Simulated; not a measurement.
SiO2, pressure series

Consider SiO₂ in the β-quartz structure (space group P6_222, No. 180; a = 5.0594 Å, c = 5.5408 Å).

Cell and atoms are relaxed at each pressure with the space group kept, so the distortion to α-quartz, the stable form at low temperature, is shut out.

All numbers come from r2SCAN/PAW, no spin-orbit coupling.

Computed cases, in order: pressure −2 GPa; pressure −1 GPa; 0 GPa (base); pressure 0.9 GPa; pressure 2.1 GPa; pressure 22.5 GPa; pressure 30 GPa.

**Question.** Between which two neighbouring cases does the gap turn between direct and indirect?

**Answer.** Between pressure 22.5 GPa (6.42 eV, indirect, k = (0, 0, 1/3) in the run's primitive reciprocal basis → Γ) and pressure 30 GPa (6.10 eV, direct at Γ). The whole series: pressure −2 GPa: 6.24 eV, indirect; pressure −1 GPa: 6.27 eV, indirect; 0 GPa (base): 6.30 eV, indirect; pressure 0.9 GPa: 6.32 eV, indirect; pressure 2.1 GPa: 6.35 eV, indirect; pressure 22.5 GPa: 6.42 eV, indirect, k = (0, 0, 1/3) in the run's primitive reciprocal basis → Γ; pressure 30 GPa: 6.10 eV, direct at Γ.

Load acts through the strain it causes; cell and atoms are relaxed under it. No phonon test of stability was made. No other phases were tried under pressure.
